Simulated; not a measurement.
Consider the following.

```
CELL_PARAMETERS angstrom
      1.69226     0.97703     8.77806
     -1.69226     0.97703     8.77806
      0.00000    -1.95405     8.77806
ATOMIC_POSITIONS crystal
  In 0.99662 0.99662 0.99662
  Ga 0.21306 0.21306 0.21306
  Zn 0.78136 0.78136 0.78136
  O  0.13705 0.13705 0.13705
  O  0.87895 0.87895 0.87895
  O  0.28867 0.28867 0.28867
  O  0.70429 0.70429 0.70429
```

No spin polarisation.

The values are results of r2SCAN, no SOC, earlier PAW set, not measurements. Settings: 12×12×12 k-points, 0.05 eV Fermi–Dirac smearing.

Task: Estimate the gap character.

Result: Direct at Γ.

Task: Predict the pressure (mean of the normal stresses, compression positive).

Result: -10.23 GPa.

Task: What is the computed band gap?

Result: 1.52 eV.

Task: What space group does the calculation give?

Result: R3m (No. 160).

The cells carry an imposed strain or load. Stability against distortions was not tested. The cell was made from an ordered model of ZnInGaO$_{4}$ (space group R3m, No. 160; in real crystals Ga and Zn are mixed on one kind of site) by this change: isotropic strain +2.22 %.
